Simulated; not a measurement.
**CO on the 1x1 (111) surface of fcc Rh, one in a 1x1 cell, started at the site 'top Rh'**

Level of theory: PBE (plane waves to 420 eV, PAW).

Set-up: 6 atoms, 6.5 Å thick at the start under the adsorbate (thin: gaps and levels are the slab's own); mesh 12x12x1; 0.1 eV smearing; dipole correction on; 2 atoms held, the rest relaxed; held to the start's symmetry, so lower structures may exist; no spin, no spin-orbit, no U, no dispersion correction. At the end it is bonded to Rh. In PBE this state lies 0.11 eV over the lowest of the starts that converged ('hollow Rh-Rh-Rh over Rh at depth 4.4 Å').

| Property | Result |
|---|---|
| adsorption energy against CO(g) | -1.06 eV |
| work function of the top face | 6.17 eV |
| change of the work function | 1.03 eV |
| change of the step from the bottom to the top vacuum level, against the clean slab | 1.09 eV |
| energy released by relaxation from the start, where CO was set too far from the surface (depends on that start, not a property of the surface) | 1.45 eV |
| height of the binding atom over the mean of the host atoms within 0.3 Å of the top one | 1.838 Å |
| distance from the binding atom to the closest periodic image of each host atom in the cell, nearest three (other images of the same atoms can lie between) | Rh at 1.84 Å, Rh at 4.43 Å, Rh at 6.52 Å |
| largest move of a host atom | 0.14 Å |
| caution | the clean host was not checked against rearrangement in a larger or rattled cell |
| cost | about 2.2 core-minutes (a rough figure) |

A negative adsorption energy means that the adsorbate is more stable on the surface than in its reference.
